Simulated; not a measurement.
A structure of (Hf,Zr)O2 alloy cell HfZrO4 (tetragonal zirconia type start) off equilibrium:

```xyz
48
Lattice="7.2383 -0.0002 -0.0016 -0.0002 7.2357 0.0005 -0.0024 0.0007 10.5212" Properties=species:S:1:pos:R:3 pbc="T T T"
Hf     1.7968     1.7892     2.6281
Zr     1.7936     1.7979     7.8618
Hf     1.7976     5.3999     2.5967
Hf     1.7938     5.4142     7.9056
Hf     5.4163     1.7919     2.6209
Zr     5.4088     1.7941     7.8802
Zr     5.4271     5.4128     2.6175
Hf     5.4089     5.4167     7.8722
Hf    -0.0200    -0.0083    -0.0143
Hf    -0.0058    -0.0210     5.2404
Zr    -0.0097     3.5978    -0.0094
Zr    -0.0004     3.6117     5.2553
Zr     3.6072    -0.0114    -0.0048
Zr     3.6112    -0.0199     5.2495
Hf     3.6024     3.5931    -0.0140
Zr     3.6088     3.6106     5.2374
O      1.9083    -0.0242     1.6286
O      1.8362    -0.0425     6.8664
O      1.7965     3.6103     1.5979
O      1.7783     3.6336     6.8461
O      5.4162     0.0225     1.5828
O      5.4155    -0.0300     6.8516
O      5.5245     3.5710     1.5930
O      5.4661     3.6207     6.8544
O      1.7772     0.0806     4.2386
O      1.7565    -0.0697     9.4972
O      1.8112     3.5900     4.1942
O      1.8422     3.6227     9.4741
O      5.4520    -0.0096     4.2131
O      5.4587    -0.0344     9.4764
O      5.4191     3.6638     4.2022
O      5.3745     3.5929     9.4858
O      0.0883     1.7461     1.0139
O      0.0090     1.7646     6.2717
O      0.0229     5.4571     1.0211
O      0.0008     5.4527     6.2666
O      3.6241     1.8370     1.0224
O      3.6194     1.8143     6.3023
O      3.6775     5.3624     1.0136
O      3.6371     5.4014     6.2896
O     -0.0230     1.8345     3.6142
O     -0.0061     1.8271     8.9254
O      0.0400     5.4391     3.6445
O     -0.0232     5.3453     8.8804
O      3.6341     1.8059     3.6293
O      3.5949     1.7334     8.9343
O      3.5770     5.4665     3.6424
O      3.6140     5.4486     8.8834
```

All values below come from PBE (plane waves to 420 eV, PAW). Spin–orbit coupling is left out. Its k-point mesh 3×3×2, Fermi–Dirac width 0.01 eV.

**Question.** What forces act on the atoms (eV/Å, in the order given), and what is the pressure?

**Answer.** 
| atom | Fx | Fy | Fz |
|---|---|---|---|
| Hf1 | 0.002 | 0.001 | -0.036 |
| Zr2 | -0.001 | -0.031 | 0.024 |
| Hf3 | 0.057 | 0.019 | -0.005 |
| Hf4 | -0.028 | 0.021 | -0.014 |
| Hf5 | 0.031 | 0.016 | -0.009 |
| Zr6 | 0.025 | 0.005 | 0.021 |
| Zr7 | -0.012 | -0.007 | -0.022 |
| Hf8 | 0.038 | -0.004 | 0.076 |
| Hf9 | 0.030 | -0.043 | 0.019 |
| Hf10 | 0.006 | 0.054 | 0.000 |
| Zr11 | -0.025 | 0.019 | -0.024 |
| Zr12 | -0.006 | 0.014 | -0.001 |
| Zr13 | -0.014 | -0.048 | 0.017 |
| Zr14 | -0.023 | 0.009 | -0.020 |
| Hf15 | 0.039 | 0.057 | 0.008 |
| Zr16 | 0.025 | 0.014 | 0.015 |
| O17 | 0.091 | -0.044 | -0.201 |
| O18 | 0.050 | 0.415 | 0.014 |
| O19 | -0.063 | 0.028 | -0.186 |
| O20 | 0.001 | -0.408 | -0.039 |
| O21 | -0.053 | -0.381 | 0.002 |
| O22 | -0.074 | 0.410 | -0.003 |
| O23 | 0.068 | 0.366 | 0.000 |
| O24 | 0.005 | -0.402 | -0.047 |
| O25 | 0.378 | -0.024 | 0.081 |
| O26 | 0.323 | 0.083 | 0.031 |
| O27 | 0.038 | 0.002 | 0.320 |
| O28 | -0.353 | -0.066 | 0.033 |
| O29 | -0.379 | -0.066 | 0.039 |
| O30 | -0.346 | 0.077 | 0.010 |
| O31 | -0.066 | 0.055 | 0.238 |
| O32 | 0.348 | -0.081 | 0.011 |
| O33 | -0.035 | 0.350 | -0.095 |
| O34 | 0.008 | 0.357 | 0.026 |
| O35 | -0.075 | -0.346 | -0.081 |
| O36 | -0.007 | -0.413 | -0.054 |
| O37 | 0.004 | -0.354 | -0.059 |
| O38 | 0.000 | 0.020 | -0.231 |
| O39 | 0.048 | 0.335 | -0.015 |
| O40 | -0.017 | -0.021 | -0.344 |
| O41 | -0.011 | 0.073 | 0.243 |
| O42 | -0.006 | 0.053 | -0.240 |
| O43 | -0.364 | -0.053 | -0.021 |
| O44 | 0.009 | -0.066 | 0.219 |
| O45 | -0.013 | -0.001 | 0.282 |
| O46 | 0.024 | -0.052 | -0.251 |
| O47 | 0.333 | 0.000 | 0.046 |
| O48 | -0.010 | 0.059 | 0.224 |

Pressure: -0.53 GPa.
